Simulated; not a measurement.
A bare Ir wire along [111], 13 atoms a period, relaxed period 6.392 Å, atoms relaxed at each strain.

| strain | energy (meV a period) | axial force (nN) |
|---|---|---|
| -0.015 | +56.4 | -1.90 |
| +0.015 | +52.8 | +1.75 |

Method: PBE (plane waves to 420 eV, PAW). Mesh 1×1×10. No spin polarisation, so a magnetic state wasn't tested. Isolated but for its images some 11 Å away. An idealised model, cut from the bulk lattice. Only distortions within the start's symmetry and period were free. Values not marked SOC lack spin–orbit coupling. Buckling under compression is shut out by symmetry and the short period. Energies are free energies at a Fermi–Dirac width of 0.05 eV, from the unstrained cell.

Largest distance between nuclei across the axis 5.1 Å.

### Question
Work out the axial stiffness dF/dε in two ways, and what it means for a modulus.

### Answer
From the forces: (+1.75 − (-1.90))/0.030 = 122 nN. From the energies: (E₊ + E₋)/(ε² c) = 0.1092 eV/(0.015² × 6.392 Å) = 75.9 eV/Å = 122 nN. The two agree to within 1 %. A modulus needs an area, which is a convention at this size: a disc as wide as the nuclei (5.1 Å) gives 597 GPa, one 2.5 Å wider 269 GPa.
